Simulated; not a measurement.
## Pressure series in FeS2

The parent structure is FeS$_{2}$ (space group Pa-3, No. 205; a = 5.404 Å; non-magnetic).

Cell and atoms are relaxed at each pressure.

The values are results of plane-wave PAW DFT at the PBE level (unnamed code 420 eV), no spin-orbit coupling, earlier PAW set, not measurements.

| case | band gap | smallest direct gap | lattice parameter a |
|---|---|---|---|
| base | 0.39 eV | 0.44 eV | 5.404 Å |
| pressure −2 GPa | 0.40 eV | 0.45 eV | 5.427 Å |
| pressure −1 GPa | 0.40 eV | 0.45 eV | 5.415 Å |
| pressure 0.9 GPa | 0.38 eV | 0.43 eV | 5.393 Å |
| pressure 2.1 GPa | 0.37 eV | 0.43 eV | 5.380 Å |
| pressure 4.5 GPa | 0.36 eV | 0.41 eV | 5.355 Å |
| pressure 9 GPa | 0.34 eV | 0.40 eV | 5.313 Å |
| pressure 15 GPa | 0.30 eV | 0.38 eV | 5.263 Å |
| pressure 22.5 GPa | 0.27 eV | 0.35 eV | 5.208 Å |
| pressure 30 GPa | 0.24 eV | 0.33 eV | 5.161 Å |

Load acts through the strain it causes; cell and atoms are relaxed under it. Whether these cells are dynamically stable was not tested. No other phases were tried under pressure. Seeded moments were not kept for the base. The final runs are not spin-polarised. A zero or small gap of FeS2 under pressure 22.5 GPa and FeS2 under pressure 30 GPa can be the functional's error rather than a property of the material.
